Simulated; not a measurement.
## FeS2, pressure series

Take FeS₂ (space group Pnnm, No. 58; non-magnetic) as the base.

```cif
data_Fe2S4
_chemical_formula_sum 'Fe2 S4'
_space_group_name_H-M_alt 'Pnnm'
_space_group_IT_number 58
_space_group_name_Hall '-P 2 2n'
_cell_length_a 4.43088
_cell_length_b 5.40054
_cell_length_c 3.37928
_cell_angle_alpha 90.000
_cell_angle_beta 90.000
_cell_angle_gamma 90.000
loop_
_atom_site_label
_atom_site_type_symbol
_atom_site_symmetry_multiplicity
_atom_site_Wyckoff_symbol
_atom_site_fract_x
_atom_site_fract_y
_atom_site_fract_z
_atom_site_occupancy
Fe1 Fe 2 a 0.00000 0.00000 0.00000 1
S1 S 4 g 0.20096 0.37783 0.00000 1
```

Cell and atoms are relaxed at each pressure.

Level of theory: r2SCAN, PAW, cutoff 500 eV, scalar-relativistic without spin-orbit coupling.

```tsv
P (GPa)	V (Å³/atom)
-2.00	13.658
-1.00	13.566
0.31	13.451
0.70	13.417
1.50	13.350
3.00	13.230
5.00	13.078
7.50	12.901
10.00	12.736
```

Task: Fit a third-order Birch–Murnaghan equation of state.

Result: Least squares on P(V) = (3B₀/2)[(V₀/V)^(7/3) − (V₀/V)^(5/3)]·[1 + (3/4)(B₀′ − 4)((V₀/V)^(2/3) − 1)] gives V₀ = 13.48 Å³/atom, B₀ = 155 GPa and B₀′ = 4.7.

Load acts through the strain it causes; cell and atoms are relaxed under it. Whether these cells are dynamically stable was not tested. Competing high-pressure phases were not computed. Starting moments died away, wholly or in part, for the base; another magnetic solution may exist. The final runs are not spin-polarised.
